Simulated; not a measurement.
Data:

```xyz
2
Lattice="0.0000 3.1680 3.1680 3.1680 0.0000 3.1680 3.1680 3.1680 0.0000" Properties=species:S:1:pos:R:3 pbc="T T T"
Sn     0.0000     0.0000     0.0000
Sn     1.5840     1.5840     1.5840
```

Level of theory: PBEsol, rigid bands (plane waves, PAW, scalar-relativistic). Condition of this run: hydrostatic pressure 5 GPa (the target of the relaxation). How the cell was made: cell and atoms relaxed with PBEsol, then loaded as said.

### Question
Is this a good metal at this level?

### Answer
No. No gap shows, but r2SCAN opens one on the same cell, so the missing gap may be the functional's error (that test had no spin-orbit coupling). N(E_F) = 0.035 states/eV a cell at 300 K and the Drude plasma energy is 0.43 eV along every axis, far under that of a simple or noble metal. Both figures are rough: they come from a 12×12×12 k-mesh, and every second point of it alone shows a gap.

Spin-orbit coupling is left out; it can open or close a small gap. The cell is grey tin (diamond structure), held at a pressure where real tin takes the metallic β form.
